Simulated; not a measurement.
Here is the system:

```xyz
2
Lattice="0.0154 2.7104 2.7104 2.7104 0.0154 2.7104 2.7258 2.7258 0.0000" Properties=species:S:1:pos:R:3 pbc="T T T"
K      0.0000     0.0000     0.0000
F      2.7258     2.7258     2.7104
```

No spin polarisation.

Method: PBE, scalar-relativistic without spin-orbit coupling. k-mesh 11×11×11 (Γ-centred); smearing 0.05 eV (Fermi–Dirac).

Task: Predict the band gap.

Result: 5.95 eV.

Task: Predict the valence-band top at Γ (three highest levels, from the VBM).

Result: 0.00, -0.01, -0.01 eV.

Task: Estimate the pressure (mean of the normal stresses, compression positive).

Result: 0.0 kbar.

The cells carry an imposed strain or load. Whether these cells are dynamically stable was not tested. The cell was made from KF in the rock salt structure (space group Fm-3m, No. 225) by this change: tensor shear ε_xy = +0.57 %.
